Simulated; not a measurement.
All values below come from PBE (plane waves to 420 eV, PAW).

Electrostatic potential energy of an electron, averaged over planes parallel to the surface, in eV from the highest filled level, for the (115) surface of germanium, 2 pairs of surface atoms bonded, F on every dangling bond (bottom of the slab: built like the top, H on every dangling bond, free):

(z (Å), V (eV)): (3.89, 4.77); (4.17, 4.77); (4.44, 4.77); (4.72, 4.77); (5.00, 4.77); (5.28, 4.77); (5.56, 4.77); (5.83, 4.77); (6.11, 4.77); (6.39, 4.77); (6.67, 4.77); (6.94, 4.75); (7.22, 4.73); (7.50, 4.67); (7.78, 4.53); (8.06, 4.12); (8.33, 3.79); (8.61, 3.67); (8.89, 2.68); (9.17, 1.03); (9.44, 0.05); (9.72, -0.72); (10.00, -1.74); (10.28, -2.58); (10.56, -2.95); (10.83, -3.41); (11.11, -3.67); (11.39, -3.57); (11.67, -3.33); (11.94, -3.31); (12.22, -3.23); (12.50, -3.03); (12.78, -2.94); (13.06, -3.08); (13.33, -3.14); (13.61, -3.05); (13.89, -3.01); (14.17, -3.13); (14.44, -3.17); (14.72, -3.03); (15.00, -2.99); (15.28, -3.14); (15.56, -3.17); (15.83, -3.03); (16.11, -2.98); (16.39, -3.08); (16.67, -3.11); (16.94, -3.00); (17.22, -3.03); (17.50, -3.19); (17.78, -3.29); (18.06, -3.28); (18.33, -3.52); (18.61, -3.72); (18.89, -3.59); (19.17, -3.06); (19.44, -2.48); (19.72, -1.71); (20.00, -0.73); (20.28, -0.66); (20.56, -0.25); (20.83, 1.22); (21.11, 3.50); (21.39, 4.85); (21.67, 5.05); (21.94, 5.44); (22.22, 6.18); (22.50, 6.91); (22.78, 7.04); (23.06, 7.09); (23.33, 7.11); (23.61, 7.11); (23.89, 7.11); (24.17, 7.11); (24.44, 7.11); (24.72, 7.11); (25.00, 7.11); (25.28, 7.11); (25.56, 7.11); (25.83, 7.11); (26.11, 7.11)

Model: 52-atom slab, 14.0 Å thick at the start with caps and adatoms (thin: gaps and levels are the slab's own), 4x3x1 mesh, Fermi-Dirac 0.025 eV, dipole correction, 8 atoms held, the rest relaxed; no symmetry held; no spin, no spin-orbit, no U. It is one candidate, not shown to be the stable structure of the face.

Q: The surface cell has an area of 86.20 Å². What dipole along the normal does the step between the two vacuum levels imply?

A: the top vacuum level lies 2.34 eV above the bottom one; p = −ε₀ A ΔV (ε₀ = 0.005526 e/(V·Å)) gives -1.11 e·Å a cell.
